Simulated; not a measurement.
A 64-atom cell of S on the O site in rock-salt MgO, charge 0, off equilibrium (a step of a relaxation). Calculation: PBE, PAW (plane waves to 420 eV). 2×2×2 shifted k-points, no spin polarisation. The relaxation began from host sites, with small random moves.

```
64
Lattice="8.507 0.000 0.000 0.000 8.507 0.000 0.000 0.000 8.507" Properties=species:S:1:pos:R:3 pbc="T T T"
Mg    -0.018    -0.009    -0.088
Mg     0.038     2.224     2.150
Mg     2.207     0.014     2.107
Mg     2.134     2.156     0.000
S     -0.007     0.012     2.146
O      0.002     2.159    -0.022
O      2.146    -0.044     0.002
O      2.110     2.131     2.130
Mg     0.026    -0.029     4.364
Mg     0.002     2.128     6.375
Mg     2.129    -0.007     6.372
Mg     2.154     2.160     4.256
O     -0.010    -0.007     6.385
O      0.037     2.134     4.270
O      2.146    -0.018     4.274
O      2.132     2.126     6.375
Mg    -0.003     4.233    -0.001
Mg     0.019     6.267     2.119
Mg     2.130     4.279     2.125
Mg     2.099     6.398     0.021
O      0.005     4.268     2.123
O      0.021     6.352    -0.013
O      2.127     4.242     0.001
O      2.118     6.358     2.118
Mg     0.003     4.255     4.259
Mg     0.006     6.373     6.396
Mg     2.123     4.249     6.394
Mg     2.127     6.354     4.259
O     -0.003     4.251     6.382
O      0.020     6.388     4.274
O      2.136     4.271     4.256
O      2.125     6.375     6.375
Mg     4.268    -0.006    -0.005
Mg     4.255     2.119     2.127
Mg     6.272    -0.025     2.112
Mg     6.395     2.121     0.010
O      4.261    -0.003     2.133
O      4.233     2.123    -0.002
O      6.367     0.000     0.019
O      6.387     2.150     2.110
Mg     4.231    -0.006     4.253
Mg     4.250     2.123     6.386
Mg     6.373    -0.007     6.379
Mg     6.341     2.099     4.261
O      4.256     0.004     6.381
O      4.246     2.126     4.250
O      6.353     0.002     4.244
O      6.388     2.119     6.397
Mg     4.255     4.257    -0.004
Mg     4.261     6.375     2.126
Mg     6.374     4.247     2.128
Mg     6.389     6.356    -0.012
O      4.248     4.247     2.122
O      4.250     6.378     0.002
O      6.380     4.284    -0.001
O      6.377     6.359     2.147
Mg     4.260     4.255     4.258
Mg     4.250     6.376     6.384
Mg     6.385     4.251     6.377
Mg     6.367     6.394     4.240
O      4.256     4.246     6.383
O      4.245     6.376     4.253
O      6.378     4.221     4.256
O      6.380     6.380     6.359
```

**Question.** Which atoms (counted from 1) feel the largest forces, and how much energy is released by the end of this relaxation?

**Answer.** 
```csv
atom,Fx,Fy,Fz,size (eV/Å)
Mg3,1.43,-0.16,0.16,1.45
Mg2,-0.31,1.35,-0.03,1.38
Mg9,-0.07,0.23,1.13,1.15
Mg1,0.18,0.10,-1.13,1.15
Mg35,-0.96,0.17,0.18,0.99
Mg18,-0.17,-0.75,0.12,0.78
```
Relaxation lowers the energy by 0.52 eV.
